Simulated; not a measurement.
**AgBr: response to strain**

Take AgBr in the rock salt structure (space group Fm-3m, No. 225) as the base.

```
AgBr
1.0
    0.00000     2.92043     2.92043
    2.92043     0.00000     2.92043
    2.92043     2.92043     0.00000
Br Ag
1 1
Cartesian
  0.00000   0.00000   0.00000
  2.92043   2.92043   2.92043
```

Cartesian axes are those of the cell as printed.

Strains are applied to the cell and any free atomic positions relax; under biaxial strain the out-of-plane vector relaxes too.

Levels (PAW): PBE (420 eV, scalar-relativistic without spin-orbit coupling); r2SCAN (500 eV, without spin-orbit coupling).

The base cell above is that of PBE; each level relaxes its own structures.

```tsv
case	band gap, PBE	band gap, r2SCAN
biaxial strain −3.01 %, plane normal [001], relaxed out of plane	0.48 eV	1.09 eV
biaxial strain −0.36 %, plane normal [001], relaxed out of plane	0.66 eV	1.27 eV
biaxial strain −1.88 %, plane normal [110], relaxed out of plane	0.60 eV	1.21 eV
isotropic strain −0.36 %	0.68 eV	1.29 eV
isotropic strain +1.50 %	0.71 eV	1.30 eV
isotropic strain +2.89 %	0.74 eV	1.31 eV
uniaxial strain ε_yy = +1.39 %	0.66 eV	1.25 eV
tensor shear ε_xy = −0.92 %	0.68 eV	1.28 eV
tensor shear ε_xy = −0.71 %	0.68 eV	1.28 eV
tensor shear ε_xz = −1.00 %	0.68 eV	1.28 eV
strain tensor (xx, yy, zz, yz, xz, xy) = (+1.65, −0.24, +1.85, −1.17, +0.75, +0.50) %	0.64 eV	1.23 eV
```

PBE lies below r2SCAN in every row, by 0.57 eV to 0.61 eV. Near ties aside, they put the cases in the same order.

No phonon test of stability was made.
